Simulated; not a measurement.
## Convergence study of the k-point mesh for Ru (Fm-3m, 1 atom in the cell)

```
Ru
1.0
    0.00000     1.90138     1.90138
    1.90138     0.00000     1.90138
    1.90138     1.90138     0.00000
Ru
1
Cartesian
  0.00000   0.00000   0.00000
```

Method: PBE (plane waves, PAW).

Base settings: basis.ecutwfc = 420 eV; kpoints.mp_grid.grid = 15 15 15; hamiltonian.xc = pbe; hamiltonian.pseudopotentials = {kind: paw} (the program's default PAW files); scf.occupations.method = fermi_dirac; scf.occupations.width = 0.1 eV.

The second cell is the first with its lattice scaled by 0.98.

Only quantities that move along the ladder and can be compared are tabulated.

The count of work is k-points × plane waves × bands × iterations; it is no time. 

The starting cell comes from a database of computed structures (which also holds hypothetical and non-ambient phases and stackings), without a prior relaxation at this level. Its lattice was rescaled by up to half a per cent. Spin polarisation is off. The program's pressure includes its estimate of the finite-basis (Pulay) stress.

| kpoints.mp_grid.grid | free energy less the last step's (meV/atom) | energy of the compressed cell less the first (meV/atom) | pressure (GPa) | count of work / last |
|---|---|---|---|---|
| 3 3 3 | 1317.14 | 211.95 | 28.61 | 0.0016 |
| 4 4 4 | -56.65 | 61.79 | 1.93 | 0.0027 |
| 5 5 5 | -106.57 | 51.97 | 0.04 | 0.0034 |
| 6 6 6 | 78.46 | 74.44 | 4.13 | 0.0055 |
| 7 7 7 | 40.77 | 69.45 | 3.30 | 0.0068 |
| 8 8 8 | -34.21 | 58.77 | 1.33 | 0.0099 |
| 9 9 9 | -4.09 | 62.70 | 2.03 | 0.012 |
| 10 10 10 | 19.16 | 67.28 | 2.84 | 0.016 |
| 12 12 12 | -7.20 | 62.34 | 1.94 | 0.025 |
| 13 13 13 | 4.78 | 64.85 | 2.39 | 0.029 |
| 14 14 14 | 3.41 | 64.40 | 2.33 | 0.036 |
| 15 15 15 | -2.66 | 63.05 | 2.08 | 0.041 |
| 16 16 16 | 0.64 | 63.81 | 2.21 | 0.050 |
| 17 17 17 | 2.92 | 64.25 | 2.30 | 0.056 |
| 19 19 19 | -1.39 | 63.33 | 2.13 | 0.075 |
| 21 21 21 | 0.36 | 63.73 | 2.21 | 0.098 |
| 26 26 26 | -0.22 | 63.60 | 2.18 | 0.17 |
| 29 29 29 | -0.15 | 63.61 | 2.18 | 0.23 |
| 32 32 32 | -0.09 | 63.64 | 2.18 | 0.31 |
| 36 36 36 | -0.03 | 63.64 | 2.19 | 0.42 |
| 40 40 40 | 0.00 | 63.66 | 2.19 | 0.57 |
| 44 44 44 | -0.01 | 63.65 | 2.19 | 0.74 |
| 49 49 49 | 0.00 | 63.66 | 2.19 | 1.0 |

Coarsest kpoints.mp_grid.grid that holds the free energy within 0.5 meV/atom of the last step, with all finer ones: 21 21 21, at 0.098 of the last step's count of work; the step before is off by 1.4 meV/atom.

Coarsest kpoints.mp_grid.grid that holds the pressure within 0.05 GPa of the last step, with all finer ones: 21 21 21, at 0.098 of the last step's count of work; the step before is off by 0.06 GPa.

Coarsest kpoints.mp_grid.grid that holds the energy of the compressed cell less the first within 0.2 meV/atom of the last step, with all finer ones: 21 21 21, at 0.098 of the last step's count of work; the step before is off by 0.33 meV/atom.

The energy difference between the two cells stays within 1 meV/atom of the last step's from 14 14 14 on, the total only from 21 21 21 on: much of the error is common to both cells and cancels.

Keys are those of the program.
